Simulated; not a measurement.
We consider antifluorite K2O, described by HSE06 (plane waves, PAW).

Run with plane-wave cutoff 460 eV, 8×8×8 k mesh, Fermi–Dirac smearing 0.01 eV, scalar-relativistic PAW data made under PBE.

Cell (relaxed at this level):

```cif
data_K2O
_chemical_formula_sum 'K2 O1'
_space_group_name_H-M_alt 'P 1'
_space_group_IT_number 1
_cell_length_a 4.52263
_cell_length_b 4.52263
_cell_length_c 4.52263
_cell_angle_alpha 60.000
_cell_angle_beta 60.000
_cell_angle_gamma 60.000
loop_
_space_group_symop_operation_xyz
  'x, y, z'
loop_
_atom_site_label
_atom_site_type_symbol
_atom_site_fract_x
_atom_site_fract_y
_atom_site_fract_z
_atom_site_occupancy
K1 K 0.25000 0.25000 0.25000 1
K2 K 0.75000 0.75000 0.75000 1
O1 O 0.00000 0.00000 0.00000 1
```

Question: What does this level give for the bulk modulus, band gap, smallest direct gap on the k points sampled and pressure derivative B′ of the bulk modulus?

Answer: 
bulk modulus: 31.1 GPa
band gap: 3.09 eV (on the SCF k mesh) (indirect)
smallest direct gap on the k points sampled: 3.58 eV
pressure derivative B′ of the bulk modulus: 4.4

Computed values are for the static lattice.
